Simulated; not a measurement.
For CsCl-type IrAl (model structure), PBE-D4 (plane waves, PAW) gives:

```
Item                                    Result
------------------------------  --------------
equilibrium lattice constant a         2.985 Å
enthalpy of formation           -0.963 eV/atom
```

### Question
What does r²SCAN-D4 (PAW) give for the same quantities?

### Answer

- lattice constant a: 2.985 Å (is nearly the same)
- formation enthalpy: -1.049 eV/atom (moves by -0.086 eV/atom)

Changes are worked out from the printed values.

Unless a cell is named, each level is at its own relaxed cell (PBE-D4 13.30, r²SCAN-D4 13.29 Å³/atom).

Levels without +SOC leave out spin–orbit coupling, which shifts energies and cells of such heavy elements.

The program's density-functional and Hartree–Fock values are scalar-relativistic unless marked +SOC, with PAW data made under PBE.

A model structure was made by putting elements into a prototype or built by hand; it is no filed structure, need not be a known phase, and can be a saddle point held by its symmetry.
